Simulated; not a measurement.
Levels about the gap of amorphous silicon nitride (Si45N60) (105 atoms in a cell of 1190 Å³, 2.94 g/cm³; zone centre alone, so wide bands show as single levels with stretches between that a denser mesh fills), at the geometry that PBE relaxed, where it gives -2.5 GPa on a denser mesh. The participation number counts the atoms over which a state spreads; weights are charges in smoothed Voronoi cells. The levels come from a single point, so bond lengths are those of that geometry. Method of the levels: PBE, scalar-relativistic without spin-orbit coupling. Sampling: the zone centre alone; Fermi-Dirac width 0.02 eV; no spin polarisation. At PBE the levels at both edges of the gap are localised (band-tail or defect states), and the nearest spread-out levels lie 3.1 eV apart at the zone centre.

It comes from a melt-quench run on a machine-learned potential (CHGNet), relaxed afterwards by DFT. N atoms were pushed apart under 1.9 Å during the dynamics, to hinder bonds among them. The hot cell started wider than the set density and was brought back towards it in steps. It is the lowest in DFT energy of 2 quenches. It is a model cell: composition and starting density were chosen by hand, and all elements were melted together. No dispersion term was used. Its density started from a set value of 2.94 and ended at 2.94 g/cm³. The simulated quench (nominally 600 K/ps over its main leg) is rapid and tends to freeze in more defects than a deposited or slowly cooled glass has. A cell of this size samples the disorder only roughly. The volume was held where the preparation left it and the shape relaxed, at a PBE pressure of -2.5 GPa (tension). Stress components on the final sampling reach 2.5 GPa.

```tsv
E - E(highest filled), eV	filling	participation number	largest on	weight N	weight Si
-0.64	filled	21.1	N, 3 neighbours	0.88	0.12
-0.54	filled	18.1	N, 3 neighbours	0.89	0.11
-0.50	filled	9.4	N, 3 neighbours	0.90	0.10
-0.39	filled	16.3	N, 3 neighbours	0.89	0.11
-0.34	filled	11.7	N, 3 neighbours	0.89	0.11
-0.24	filled	10.0	N, 3 neighbours	0.90	0.10
0.00	filled	6.9	N, 3 neighbours	0.89	0.11
1.89	empty	13.7	Si, 4 neighbours	0.48	0.52
2.24	empty	8.9	Si, 3 neighbours	0.46	0.54
2.45	empty	32.5	Si, 3 neighbours	0.48	0.52
3.00	empty	38.7	Si, 4 neighbours	0.47	0.53
3.10	empty	28.1	Si, 4 neighbours	0.45	0.55
3.20	empty	47.8	Si, 4 neighbours	0.46	0.54
3.31	empty	34.3	Si, 4 neighbours	0.45	0.55
```

Most localised among these is the filled level at +0.00 eV, on a N atom, which has 3 neighbours (Si 1.70 Å, Si 1.75 Å, Si 1.99 Å).
